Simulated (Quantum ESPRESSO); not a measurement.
Quantum ESPRESSO is run on CdS (P6_3mc, 12 atoms in the cell), and the run fails. The aim is a self-consistent single point with DFT, revPBE, plane waves, GBRV 1.5 ultrasoft (PBE) pseudopotentials.

Cell that was meant: a = 4.1045 Å, b = 4.1045 Å, c = 20.1404 Å, α = 90.00°, β = 90.00°, γ = 120.00°.

Part of the input:

```fortran
   celldm(1) = 7.7563046034
   celldm(3) = 4.906958231158
   nat = 12
   ntyp = 3
   ecutwfc = 40
   ecutrho = 200
   occupations = 'smearing'
```

Log, with long lists cut:

```
     This program is part of the open-source Quantum ESPRESSO suite
     for quantum simulation of materials; please cite

 %%%%%%%%%%%%%%%%%%%%%%%%%%%%%%%%%%%%%%%%%%%%%%%%%%%%%%%%%%%%%%%%%%%%%%%%%%%%%%
     Error in routine  card_atomic_species (5010):
     cannot read atomic specie from: ATOMIC_POSITIONS alat
 %%%%%%%%%%%%%%%%%%%%%%%%%%%%%%%%%%%%%%%%%%%%%%%%%%%%%%%%%%%%%%%%%%%%%%%%%%%%%%

     stopping ...
```

**Question.** Read the log: what does the program object to, and what is the fix?

**Answer.** The fault is a species count that does not match the list of species. The number of species decides how many lines of the species card are read. To fix it, make the count match the list. The program stopped before any SCF iteration.

An input that runs soundly differs in these lines (not the only fix; some lines may just follow from the change or write a value another way):
```diff
-   ntyp = 3
+   ntyp = 2
```

With that input, the run converged in 14 iterations: free energy E − TS -11346.0430 eV; top of the valence band (on the code's own zero) 5.89 eV; gap on the k-point mesh 1.30 eV; pressure 5.54 GPa; largest force (vector length) 0.074 eV/Å (DFT, revPBE, plane waves, GBRV 1.5 ultrasoft (PBE) pseudopotentials).

On the sound input: the starting cell was generated: these elements placed on a structure prototype, without a prior relaxation; it need not be a known phase or ordering of this composition. Its lattice was rescaled by a random factor within 2.5 % of one. With a pressure of about 6 GPa the cell is away from its equilibrium volume at this level.
